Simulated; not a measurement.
# A series of runs on LiI (Fm-3m, 2 atoms in the cell)

```yaml
crystal:
  lattice:
    - [0.00000, 3.01431, 3.01431]
    - [3.01431, 0.00000, 3.01431]
    - [3.01431, 3.01431, 0.00000]
  atoms:
    - { symbol: Li, position: [0.00000, 0.00000, 0.00000] }
    - { symbol: I, position: [0.50000, 0.50000, 0.50000] }
```

Base run A: LDA (PW92), PAW files made with PBE, self-consistent single point.

Its settings: basis.ecutwfc = 420 eV; kpoints.mp_grid.grid = 5 5 5; hamiltonian.xc = lda; hamiltonian.pseudopotentials = {kind: paw} (the program's default PAW files); scf.occupations.method = fixed.

The starting cell comes from a database of computed structures (which also holds hypothetical and non-ambient phases and stackings), without a prior relaxation at this level. Its lattice was rescaled by a random factor within 2.5 % of one. Spin-orbit coupling is off. The program's pressure includes its estimate of the finite-basis (Pulay) stress.

Total energies depend on the potentials, the functional and any Hubbard or dispersion term, so they are compared only between runs that share all of them.

In some runs the Pulay estimate is large (up to 2 GPa), a sign of a cutoff far from converged. Pressures on the 2 2 2 and 3 3 3 meshes are not converged with k-points either, so their changes against A mix the mesh's error with the effect of the functional.

Run A gave: pressure (GPa) -2.22; gap on the mesh (eV) 4.008; k-points 10.

Runs:
- B: kpoints.mp_grid.grid: 5 5 5 → 2 2 2; hamiltonian.xc: lda → hse06 [HSE06]
- C: kpoints.mp_grid.grid: 5 5 5 → 2 2 2; hamiltonian.xc: lda → pbe [PBE]
- D: kpoints.mp_grid.grid: 5 5 5 → 3 3 3; hamiltonian.xc: lda → hse06 [HSE06]
- E: kpoints.mp_grid.grid: 5 5 5 → 3 3 3; hamiltonian.xc: lda → pbe [PBE]
- F: kpoints.mp_grid.grid: 5 5 5 → 4 4 4; hamiltonian.xc: lda → hse06 [HSE06]
- G: kpoints.mp_grid.grid: 5 5 5 → 4 4 4; hamiltonian.xc: lda → pbe [PBE]
- H: kpoints.mp_grid.grid: 5 5 5 → 2 2 2; hamiltonian.xc: lda → pbe0 [PBE0]
- I: kpoints.mp_grid.grid: 5 5 5 → 3 3 3; hamiltonian.xc: lda → pbe0 [PBE0]
- J: kpoints.mp_grid.grid: 5 5 5 → 4 4 4; hamiltonian.xc: lda → pbe0 [PBE0]
- K: basis.ecutwfc: 420 eV → 295 eV; kpoints.mp_grid.grid: 5 5 5 → 3 3 3; hamiltonian.xc: lda → hse06 [HSE06]
- L: kpoints.mp_grid.grid: 5 5 5 → 3 3 3; hamiltonian.xc: lda → b3lyp [B3LYP]
- M: kpoints.mp_grid.grid: 5 5 5 → 3 3 3; hamiltonian.xc: lda → hse06; hamiltonian.dispersion: default → d3bj [HSE06-D3BJ]

**Question.** What does run M change against A?

**Answer.** The pressure goes from -2.22 to -1.57 GPa and the gap on the mesh goes from 4.008 to 5.281 eV. The pressure change is about as large as the error of the coarser mesh, as runs D and F (HSE06 without dispersion on 3 3 3 and 4 4 4) show in the table below.

**Question.** What does run F change against A?

**Answer.** The pressure goes from -2.22 to -0.27 GPa and the gap on the mesh goes from 4.008 to 5.262 eV.

**Question.** What does run G change against A?

**Answer.** The pressure goes from -2.22 to 0.08 GPa and the gap on the mesh goes from 4.008 to 4.235 eV.

```tsv
run	pressure (GPa)	gap on the mesh (eV)	k-points
A	-2.22	4.008	10
B	4.20	5.290	3
C	4.56	4.177	3
D	0.36	5.281	4
E	0.73	4.224	4
F	-0.27	5.262	8
G	0.08	4.235	8
H	4.14	6.024	3
I	0.31	5.981	4
J	-0.31	5.944	8
K	0.35	5.276	4
L	1.57	5.796	4
M	-1.57	5.281	4
```

Left out of this page: 1 run of the series unsound by tests on forces, stress, charge or solver warnings.

Keys are those of the program.
